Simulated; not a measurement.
A working input for CrPbO3 (R3c, 10 atoms in the cell) (DFT, LDA (PW92), plane waves, default PAW files made with PBE):

Input:
```yaml
# CrPbO3
crystal:
  lattice:
    - [2.732069, 1.577361, 4.810109]
    - [-2.732069, 1.577361, 4.810109]
    - [0.000000, -3.154721, 4.810109]
  atoms:
    - { symbol: Pb, position: [0.287500, 0.287500, 0.287500] }
    - { symbol: Pb, position: [0.787500, 0.787500, 0.787500] }
    - { symbol: Cr, position: [0.012800, 0.012800, 0.012800], spin: 3.0 }
    - { symbol: Cr, position: [0.512800, 0.512800, 0.512800], spin: 3.0 }
    - { symbol: O, position: [0.746430, 0.140930, 0.362630] }
    - { symbol: O, position: [0.362630, 0.746430, 0.140930] }
    - { symbol: O, position: [0.140930, 0.362630, 0.746430] }
    - { symbol: O, position: [0.862630, 0.640930, 0.246430] }
    - { symbol: O, position: [0.246430, 0.862630, 0.640930] }
    - { symbol: O, position: [0.640930, 0.246430, 0.862630] }
basis:
  ecutwfc: 30.9 Ry
kpoints:
  mp_grid: { grid: [5, 5, 5] }
hamiltonian:
  xc: lda
  pseudopotentials: { kind: paw }
magnetization:
  spin_polarized: true
scf:
  occupations: { method: gaussian, width: 0.0147 Ry }
output:
  forces: true
  eigenvalues: true
  stress: true
```

The run converged in 13 iterations: free energy E − TS (on the zero of these files) -33180.0352 eV; Fermi level (on the code's own zero) 10.79 eV; pressure -10.29 GPa; largest force (vector length) 1.776 eV/Å; size of the cell's spin moment 4.53 μB. Each of these slips is then made, one at a time:

(1)
fractional positions typed under position_ang

(2)
```diff
-    - { symbol: Cr, position: [0.012800, 0.012800, 0.012800], spin: 3.0 }
-    - { symbol: Cr, position: [0.512800, 0.512800, 0.512800], spin: 3.0 }
+    - { symbol: Cr, position: [0.012800, 0.012800, 0.012800] }
+    - { symbol: Cr, position: [0.512800, 0.512800, 0.512800] }
-magnetization:
-  spin_polarized: true
```

(3)
```diff
-  occupations: { method: gaussian, width: 0.0147 Ry }
+  occupations: { method: gaussian, width: 0.0735 Ry }
```

### Question
What happens in each case?

### Answer

(1) Fractional and Cartesian coordinates mixed up. The program stopped before any SCF iteration.
```
SCF: the overlap matrix is not positive definite, so this SCF or pass stopped before solving anything: energies and bands computed with it would not be physical. With PAW pseudopotential files every eigenvalue of that matrix must be above 0; at 63 of 63 k-points the lowest is not, and the worst, at k-point 11 (counted from zero), is -7.6e-3 (as com [...]
```

(2) No spin polarisation for a cell with magnetic atoms. The run converged in 9 iterations without an error; against the sound input the free energy rises by 141 meV/atom, the pressure goes from -10.29 to -12.83 GPa, the largest force goes from 1.776 to 2.307 eV/Å and the net moment of 0.45 μB/atom is absent without spin.

(3) A smearing width that is far too large. The run converged in 12 iterations without an error; against the sound input the free energy goes down by 101 meV/atom, the pressure goes from -10.29 to -9.04 GPa, the largest force goes from 1.776 to 1.757 eV/Å and the size of the net moment hardly changes (0.45 to 0.46 μB/atom).

The starting cell was generated: these elements placed on a structure prototype, without a prior relaxation; it need not be a known phase or ordering of this composition. The magnetic order is the one reached from the typed start; others were not searched systematically. In the base run, with a pressure of about -10 GPa the cell is away from its equilibrium volume at this level. In the base run, forces exceed 1 eV/Å. The program's pressure includes its estimate of the finite-basis (Pulay) stress.

Left out of this page: 4 runs of the series outside the window shown, repeating another row's setting, or not comparable.
